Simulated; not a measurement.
# ZnO: response to strain

Take ZnO in the wurtzite structure (space group P6_3mc, No. 186; a = 3.279 Å, c = 5.294 Å) as the base. Axes: x lies along a and z along c of the hexagonal cell.

Strains are applied to the cell and any free atomic positions relax; under biaxial strain the out-of-plane vector relaxes too.

Level of theory: PBE/PAW, no SOC.

| change | out-of-plane strain | width of the top valence band |
|---|---|---|
| base | – | 1.71 eV |
| biaxial strain +0.60 %, plane normal [001], relaxed out of plane | -0.55 % | 1.67 eV |
| biaxial strain +1.20 %, plane normal [001], relaxed out of plane | -1.12 % | 1.67 eV |
| biaxial strain +1.80 %, plane normal [001], relaxed out of plane | -1.70 % | 1.66 eV |
| biaxial strain +2.40 %, plane normal [001], relaxed out of plane | -2.28 % | 1.65 eV |
| biaxial strain +3.00 %, plane normal [001], relaxed out of plane | -2.88 % | 1.63 eV |

The levels and masses belong to the bands next to the band gap. No phonon test of stability was made.
